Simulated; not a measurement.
MgSe under load (space group P6_3mc), PBEsol with spin-orbit coupling, rigid bands. Condition of this run: uniaxial stress zz = -2 GPa (compression positive) (the target of the relaxation). Band gap 2.28 eV, N_c = 2.12e18 cm⁻³ and N_v = 3.18e19 cm⁻³ at 300 K, conductivity masses along x (a = (4.17, 0.00, 0.00) Å; b = (-2.08, 3.61, 0.00) Å; c = (0.00, 0.00, 7.05) Å) of 0.203 mₑ (electrons) and 0.908 mₑ (holes). Take k_BT = 0.02585 eV.

Problem. What built-in voltage has an abrupt junction with N_A = 1e16 and N_D = 1e17 cm⁻³, all dopants ionised?

Solution. V_bi = E_g/e − (k_BT/e) ln(N_c N_v/(N_A N_D)) = 2.28 − 0.02585 × 11.12 = 1.99 V, for the computed gap.

Problem. What thermal injection velocity √(2k_BT/πm) limits a ballistic channel along the direction named?

Solution. 1.19e7 cm/s for electrons and 5.65e6 cm/s for holes, a ratio of √(m_h/m_e) = 2.11, for dilute carriers.

Problem. Find the intrinsic carrier density and the intrinsic Fermi level.

Solution. n_i = √(N_c N_v) exp(−E_g/2k_BT) = 8.21e18 × exp(−44.10) = 5.8e-1 cm⁻³. The level lies (k_BT/2) ln(N_v/N_c) = 35 meV from mid-gap (positive towards the conduction band). Each 0.1 eV added to the gap lowers n_i by a factor of 6.9.

Rigid bands with the computed gap; masses take one relaxation time for all states.
